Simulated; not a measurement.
# A computed series for Cs: response to strain

The parent structure is Cs in the bcc (W type) structure (space group Im-3m, No. 229; relaxed with 0.1 eV smearing).

```yaml
crystal:
  lattice:
    - [-3.00358, 3.00358, 3.00358]
    - [3.00358, -3.00358, 3.00358]
    - [3.00358, 3.00358, -3.00358]
  atoms:
    - { symbol: Cs, position: [0.00000, 0.00000, 0.00000] }
```

Cartesian axes are those of the cell as printed.

Strains are applied to the cell and any free atomic positions relax; under biaxial strain the out-of-plane vector relaxes too.

Computed with PBEsol (plane waves to 420 eV, PAW, spin-orbit coupling left out).

```csv
"biaxial strain, plane normal [001], relaxed out of plane (%)",out-of-plane strain (%)
-3,5.89
-2.5,4.79
-2,3.75
-1.5,?
-1,1.74
-0.5,0.88
0,0.00
```

Task: Fit ε⊥ = −νε + γε² (strains in %) to the rows shown and predict the withheld row.

Result: Least squares on the printed values gives ν = 1.67 (the biaxial Poisson response) and γ = 0.098 (largest residual 0.03 %); this predicts 2.73 %, and the run gives 2.75 %, 0.02 higher.

Whether these cells are dynamically stable was not tested. All final runs are without spin polarisation.

The program is a code for electronic structure.
